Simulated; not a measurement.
Adsorption energy and surface dipole of O on the 1x1 (101) surface of tetragonal ZrO2 (a metastable polymorph) (cut with top plane O), one in a 2x1 cell, started at the site 'over O at depth 1.5 Å', worked from the runs' numbers; total energies count from the potentials' own zero.

Level of theory: RPBE, at the PBE geometry (plane waves to 420 eV, PAW).

Set-up: 37 atoms, 7.6 Å thick at the start under the adsorbate (thin: gaps and levels are the slab's own); mesh 3x3x1; 0.01 eV smearing; dipole correction on; single point; on the structure that PBE left under its start's symmetry; spin-polarised, ending with about 2.0 μB a cell; orders that need a larger cell were not tried, no spin-orbit, no U, no dispersion correction. The program's check for a lower electronic state was not made.

| quantity | value |
|---|---|
| slab with the adsorbate | -64569.223 eV |
| clean slab, same cell and mesh | -64004.530 eV |
| reference, ½ O2(g) | -566.945 eV |
| area of the cell | 46.38 Å² |
| change of the step from the bottom to the top vacuum level | 0.156 eV |

Question: What is the adsorption energy against this reference?

Answer: E(slab + adsorbate) − E(slab) − E(reference) = 2.25 eV, so in this state the adsorbate is less stable than in the reference, at a coverage of 2.16 a nm².

Question: What dipole does adsorption add to the slab along the outward normal (Helmholtz relation, ε₀ = 0.005526 e/(V·Å))?

Answer: p = −ε₀·A·ΔV = -0.040 e·Å = -0.19 D; its negative end points to the vacuum, which raises the vacuum level.
